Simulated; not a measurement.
```
CELL_PARAMETERS angstrom
     26.24541     0.00000     0.00000
     13.12270    12.37220    -1.26273
      0.00000     0.00000     2.52547
ATOMIC_POSITIONS crystal
  C  0.08176 0.00102 0.43401
  C  0.01954 0.12583 0.52670
  C  0.05349 0.16873 0.56013
  C  0.99179 0.29328 0.62785
  C  0.99972 0.99891 0.95150
  C  0.93739 0.12392 0.04385
  C  0.97142 0.16681 0.05441
  C  0.90956 0.29159 0.12223
  C  0.94369 0.33431 0.14292
  C  0.88181 0.45898 0.19045
  C  0.86146 0.33269 0.64547
  C  0.79960 0.45747 0.69246
  C  0.24499 0.00521 0.51332
  C  0.18439 0.12849 0.59476
  C  0.22061 0.16795 0.68047
  C  0.15913 0.29258 0.72834
  C  0.16331 0.00320 0.94998
  C  0.10154 0.12773 0.04193
  C  0.13599 0.16996 0.10054
  C  0.07465 0.29412 0.16318
  C  0.10997 0.33504 0.22321
  C  0.04817 0.45994 0.26457
  C  0.02624 0.33557 0.66875
  C  0.96445 0.46015 0.71372
  C  0.41704 0.99864 0.74276
  C  0.35456 0.12370 0.76315
  C  0.38915 0.16570 0.80695
  C  0.32736 0.29029 0.85191
  C  0.33166 0.99997 0.15607
  C  0.27030 0.12480 0.19340
  C  0.30543 0.16592 0.25609
  C  0.24363 0.29081 0.29746
  C  0.27895 0.33173 0.35749
  C  0.21761 0.45589 0.42013
  C  0.19447 0.33328 0.79232
  C  0.13300 0.45791 0.84019
  C  0.16921 0.49737 0.92591
  C  0.10861 0.62065 0.00734
  C  0.14222 0.66377 0.09294
  C  0.08004 0.78869 0.22541
  C  0.08330 0.50105 0.32726
  C  0.02194 0.62589 0.36460
  C  0.05943 0.66316 0.51006
  C  0.00412 0.78192 0.65346
  C  0.03119 0.83016 0.76341
  C  0.96643 0.95517 0.94759
  C  0.93254 0.84340 0.67538
  C  0.87757 0.96188 0.63675
  C  0.58232 0.00082 0.78866
  C  0.52001 0.12569 0.81802
  C  0.55400 0.16838 0.82820
  C  0.49214 0.29316 0.87520
  C  0.50004 0.99956 0.27766
  C  0.43765 0.12433 0.30335
  C  0.47180 0.16688 0.33021
  C  0.40991 0.29155 0.37775
  C  0.44404 0.33427 0.39844
  C  0.38218 0.45905 0.46625
  C  0.36181 0.33258 0.89282
  C  0.30011 0.45712 0.96054
  C  0.33406 0.50003 0.99397
  C  0.27184 0.62484 0.08666
  C  0.30509 0.66830 0.11445
  C  0.24131 0.79343 0.24731
  C  0.25206 0.49812 0.47873
  C  0.19030 0.62266 0.57069
  C  0.22361 0.66601 0.61830
  C  0.16047 0.79118 0.73917
  C  0.19313 0.83468 0.78149
  C  0.13000 0.95985 0.90237
  C  0.11229 0.83243 0.27335
  C  0.04851 0.95756 0.40621
  C  0.74602 0.00372 0.75147
  C  0.68448 0.12820 0.77485
  C  0.71952 0.16946 0.74097
  C  0.65855 0.29335 0.78244
  C  0.66423 0.00228 0.28122
  C  0.60212 0.12715 0.30918
  C  0.63630 0.16956 0.30043
  C  0.57475 0.29410 0.34404
  C  0.60989 0.33525 0.31948
  C  0.54874 0.45951 0.37216
  C  0.52643 0.33562 0.87489
  C  0.46468 0.46047 0.93885
  C  0.49953 0.50216 0.92005
  C  0.43816 0.62704 0.99387
  C  0.47603 0.66398 0.88391
  C  0.42107 0.78245 0.84528
  C  0.41621 0.50193 0.47682
  C  0.35389 0.62695 0.56917
  C  0.38718 0.67069 0.57308
  C  0.32242 0.79570 0.75726
  C  0.34948 0.84394 0.86721
  C  0.29417 0.96269 0.01060
  C  0.27357 0.83716 0.29526
  C  0.21138 0.96209 0.42773
  C  0.91545 0.99881 0.52679
  C  0.85407 0.12370 0.60061
  C  0.88893 0.16539 0.58182
  C  0.82717 0.29023 0.64578
  C  0.82832 0.00463 0.17658
  C  0.76802 0.12777 0.20604
  C  0.80487 0.16635 0.14851
  C  0.74372 0.29060 0.20119
  C  0.77886 0.33176 0.17663
  C  0.71730 0.45630 0.22024
  C  0.69505 0.33251 0.73822
  C  0.63408 0.45640 0.77970
  C  0.66912 0.49765 0.74581
  C  0.60759 0.62213 0.76920
  C  0.64122 0.66492 0.75394
  C  0.57853 0.79007 0.76081
  C  0.58559 0.49808 0.31463
  C  0.52529 0.62122 0.34408
  C  0.55944 0.66351 0.28912
  C  0.49753 0.78836 0.27382
  C  0.53013 0.83164 0.26662
  C  0.46637 0.95672 0.25377
  C  0.44838 0.83019 0.77418
  C  0.38362 0.95525 0.70200
  C  0.83360 0.50017 0.70264
  C  0.77128 0.62503 0.73200
  C  0.80497 0.66783 0.74610
  C  0.74181 0.79291 0.75602
  C  0.75148 0.49870 0.21149
  C  0.68937 0.62357 0.23944
  C  0.72299 0.66640 0.24200
  C  0.66011 0.79151 0.25675
  C  0.69350 0.83434 0.26392
  C  0.63061 0.95946 0.27866
  C  0.61179 0.83295 0.76465
  C  0.54863 0.95803 0.77456
  C  0.99904 0.50215 0.75752
  C  0.93656 0.62721 0.77790
  C  0.96998 0.67061 0.81866
  C  0.90522 0.79566 0.74648
  C  0.91595 0.50153 0.21731
  C  0.85356 0.62630 0.24300
  C  0.88723 0.66913 0.26690
  C  0.82347 0.79422 0.25404
  C  0.85608 0.83750 0.24684
  C  0.79417 0.96235 0.23154
  C  0.77507 0.83579 0.75985
  C  0.71239 0.96093 0.76672
```

Relaxed with PBE.

Task: Which line defects does this cell hold, and where do they run?

Result: C (diamond structure), 1/2<110> screw dipole: two lines along the third cell vector, Burgers vector (0.00, 0.00, 2.53) Å and its opposite, glide plane {111}, near (x, y) = (36, 9) Å and (21, 11) Å.
